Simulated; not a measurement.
Levels about the gap of amorphous germanium selenide (Ge26Se26) (52 atoms in a cell of 1327 Å³, 4.93 g/cm³; zone centre alone, so wide bands show as single levels with stretches between that a denser mesh fills), at the geometry that PBE-D3(BJ) relaxed, where it gives 0.1 GPa on a denser mesh. The participation number counts the atoms over which a state spreads; weights are charges in smoothed Voronoi cells. The levels come from a single point, so bond lengths are those of that geometry. Method of the levels: PBE-D3(BJ), scalar-relativistic without spin-orbit coupling, PAW (unnamed code default set, large-core Se). Sampling: the zone centre alone; Fermi-Dirac width 0.05 eV; no spin polarisation.

The cell was melted and quenched by ab initio molecular dynamics and then relaxed. It is a model cell: composition and starting density were chosen by hand, and all elements were melted together. The geometry includes D3(BJ) dispersion. Its density started from a set value of 5.07 and ended at 4.93 g/cm³. The simulated quench (nominally 40 K/ps over its main leg) is rapid and tends to freeze in more defects than a deposited or slowly cooled glass has. One small periodic cell is one sample of the glass; other quenches scatter about these values. The volume was free in the relaxation, at fixed shape. On a 2×2×2 Γ-centred mesh force components of up to 0.14 eV/Å stay, since the relaxation ran on one k-point at (1/4, 1/4, 1/4).

| E - E(highest filled), eV | filling | participation number | largest on | weight Ge | weight Se |
|---|---|---|---|---|---|
| -0.59 | filled | 29.9 | Ge, 3 neighbours | 0.38 | 0.62 |
| -0.46 | filled | 31.5 | Se, 3 neighbours | 0.37 | 0.63 |
| -0.43 | filled | 31.8 | Se, 4 neighbours | 0.36 | 0.64 |
| -0.39 | filled | 30.0 | Se, 3 neighbours | 0.39 | 0.61 |
| -0.31 | filled | 34.7 | Se, 3 neighbours | 0.37 | 0.63 |
| -0.05 | filled | 26.3 | Se, 3 neighbours | 0.39 | 0.61 |
| 0.00 | filled | 35.9 | Se, 3 neighbours | 0.38 | 0.62 |
| 0.75 | empty | 16.2 | Ge, 4 neighbours | 0.65 | 0.35 |
| 1.14 | empty | 34.7 | Ge, 3 neighbours | 0.65 | 0.35 |
| 1.23 | empty | 34.9 | Ge, 3 neighbours | 0.63 | 0.37 |
| 1.37 | empty | 33.2 | Ge, 3 neighbours | 0.69 | 0.31 |
| 1.45 | empty | 29.9 | Ge, 3 neighbours | 0.65 | 0.35 |
| 1.52 | empty | 35.9 | Ge, 3 neighbours | 0.66 | 0.34 |
| 1.57 | empty | 33.7 | Ge, 3 neighbours | 0.65 | 0.35 |

Most localised among these is the empty level at +0.75 eV, on a Ge atom, which has 4 neighbours (Se 2.42 Å, Se 2.57 Å, Ge 2.64 Å, Se 2.67 Å).
